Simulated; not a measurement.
System: Al-vacancy pair (Al on one host Zr site, one O site vacant) in monoclinic ZrO2 (charge state +1). All values below come from PBE, PAW (plane waves to 420 eV).

Cell of 96 host sites held at the relaxed PBE lattice; the Γ point alone; Fermi-Dirac width 0.01 eV, spin-restricted; finite-size errors left in. No zero-point or tunnelling terms. The charge state is imposed; whether it is stable for some Fermi level was not computed. Forms of the defect that were not tried may lie lower.

Barriers: single points on a 2×2×2 k-point mesh shifted by half a step at the bands' geometries.

The step: one O atom jumps into the vacancy from a nearby O site (Al-vacancy distance between ideal sites 2.06 → 2.17 Å). Atoms about the jump, Cartesian Å from the middle of the jump, before and after:

```json
[
 {"atom": "O1", "x0": "0.22", "y0": "0.34", "z0": "-1.22", "x1": "-0.22", "y1": "-0.34", "z1": "1.22"},
 {"atom": "Al2", "x0": "1.12", "y0": "1.45", "z0": "0.07", "x1": "0.87", "y1": "1.05", "z1": "0.67"},
 {"atom": "Zr3", "x0": "-2.13", "y0": "-1.66", "z0": "0.82", "x1": "-1.89", "y1": "-1.54", "z1": "0.88"},
 {"atom": "O4", "x0": "2.55", "y0": "0.12", "z0": "-0.42", "x1": "1.88", "y1": "0.18", "z1": "-0.66"},
 {"atom": "O5", "x0": "-0.60", "y0": "2.20", "z0": "0.14", "x1": "-0.58", "y1": "2.03", "z1": "-0.02"},
 {"atom": "Zr6", "x0": "1.43", "y0": "-1.05", "z0": "-2.14", "x1": "1.54", "y1": "-1.18", "z1": "-2.24"},
 {"atom": "O7", "x0": "-2.59", "y0": "-0.10", "z0": "-0.52", "x1": "-2.58", "y1": "-0.04", "z1": "-0.55"},
 {"atom": "O8", "x0": "-0.68", "y0": "-2.92", "z0": "0.08", "x1": "-0.70", "y1": "-3.04", "z1": "0.13"},
 {"atom": "Zr9", "x0": "-1.44", "y0": "1.51", "z0": "-1.77", "x1": "-1.59", "y1": "1.59", "z1": "-1.82"},
 {"atom": "O10", "x0": "1.97", "y0": "-0.16", "z0": "2.20", "x1": "2.15", "y1": "-0.08", "z1": "2.13"},
 {"atom": "O11", "x0": "-0.23", "y0": "-2.24", "z0": "-2.56", "x1": "-0.27", "y1": "-2.11", "z1": "-2.43"},
 {"atom": "O12", "x0": "2.12", "y0": "-2.53", "z0": "-0.77", "x1": "2.20", "y1": "-2.53", "z1": "-0.75"},
 {"atom": "O13", "x0": "-1.14", "y0": "-2.17", "z0": "2.62", "x1": "-1.14", "y1": "-2.27", "z1": "2.76"},
 {"atom": "Zr14", "x0": "0.61", "y0": "-1.22", "z0": "3.26", "x1": "0.55", "y1": "-1.11", "z1": "3.11"}
]
```

Q: Predict the transition state.

A: 
```csv
atom,x,y,z
O1,-0.07,-0.27,-0.08
Al2,1.01,1.30,0.28
Zr3,-1.76,-1.46,0.66
O4,2.42,0.09,-0.53
O5,-0.63,2.23,0.00
Zr6,1.46,-1.16,-2.09
O7,-2.71,0.01,-0.59
O8,-0.69,-3.09,0.10
Zr9,-1.60,1.57,-1.78
O10,2.04,-0.15,2.22
O11,-0.25,-2.24,-2.50
O12,2.13,-2.60,-0.72
O13,-1.08,-2.10,2.58
Zr14,0.63,-1.19,3.27
```
It lies 1.10 eV above the start and 1.06 eV above the end. The saddle point's order was not checked.
